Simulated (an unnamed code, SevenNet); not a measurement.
For 1T (CdI2-type) CaI2, the machine-learned potential SevenNet-0 (trained on PBE and PBE+U data) gives:

- lattice constant a = 4.580 Å
- c axis length = 7.539 Å

### Question
What does r²SCAN-D4 in the unnamed code (PAW) give for the same quantities?

### Answer

- lattice constant a: 4.490 Å (falls by 2.0 %)
- lattice parameter c: 7.055 Å (falls by 6.4 %)

Changes are worked out from the printed values.

Unless a cell is named, each level is at its own relaxed cell (SevenNet-0 45.65, r²SCAN-D4 41.06 Å³/atom).

The unnamed code's density-functional and Hartree–Fock values are scalar-relativistic unless marked +SOC, with PAW data made under PBE.

The unnamed code is a program for electronic structure.
